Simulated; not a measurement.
Consider the following.

End structure of the (100) surface of silicon, 2 pairs of surface atoms bonded, P on one of 4 atoms under the surface, no caps (bottom of the slab: built like the top, H on every dangling bond, free):

```
CELL_PARAMETERS angstrom
      7.73575     0.00000     0.00000
      0.00000     7.73575     0.00000
      0.00000     0.00000    30.50000
ATOMIC_POSITIONS crystal
  Si 0.00000 0.09427 0.32146
  Si 0.00000 0.40651 0.32141
  Si 0.50000 0.09430 0.32139
  Si 0.50000 0.40652 0.32139
  Si 0.25002 0.48717 0.36126
  Si 0.25010 0.01366 0.36130
  Si 0.74998 0.48717 0.36126
  Si 0.74990 0.01366 0.36130
  Si 0.24997 0.25049 0.41000
  Si 0.24998 0.75036 0.40269
  Si 0.75003 0.25049 0.41000
  Si 0.75002 0.75036 0.40269
  Si 0.50000 0.75003 0.44902
  Si 0.50000 0.24987 0.45325
  Si 0.00000 0.74995 0.44903
  Si 0.00000 0.25010 0.45326
  Si 0.50000 0.50000 0.49598
  Si 0.50000 0.00000 0.49598
  Si 0.00000 0.50000 0.49598
  Si 0.00000 0.00000 0.49598
  Si 0.75000 0.00000 0.54082
  Si 0.75000 0.50000 0.54082
  Si 0.25000 0.00000 0.54082
  Si 0.25000 0.50000 0.54082
  Si 0.74851 0.75089 0.58793
  Si 0.74795 0.24936 0.58371
  Si 0.25149 0.75089 0.58793
  Si 0.25205 0.24936 0.58371
  Si 0.00000 0.26259 0.62591
  Si 0.00000 0.74688 0.63371
  Si 0.50000 0.25172 0.62772
  Si 0.50000 0.73754 0.63463
  P  0.00000 0.02114 0.67225
  Si 0.00000 0.48841 0.67809
  Si 0.50000 0.00248 0.67444
  Si 0.50000 0.47979 0.67818
  Si 0.24785 0.42715 0.72240
  Si 0.25085 0.13599 0.70222
  Si 0.75215 0.42715 0.72240
  Si 0.74915 0.13599 0.70222
  H  0.00000 0.02544 0.27537
  H  0.00000 0.47515 0.27531
  H  0.50000 0.02551 0.27530
  H  0.50000 0.47528 0.27530
```

Model: 44-atom slab, 14.0 Å thick at the start with caps and adatoms, 4x4x1 mesh, Fermi-Dirac 0.025 eV, dipole correction, 8 atoms held, the rest relaxed; symmetry of the start imposed; spin-polarised, no spin-orbit, no U. The slab shows no gap over 0.04 eV on its mesh. The starting moment vanished. In PBE it lies 0.24 eV a 1x1 cell over the lowest computed structure of the same composition (2 pairs of surface atoms bonded, P on one of 4 surface atoms, no caps).

Task: What is the computed work function of the top face (PBE)?

Result: 4.70 eV
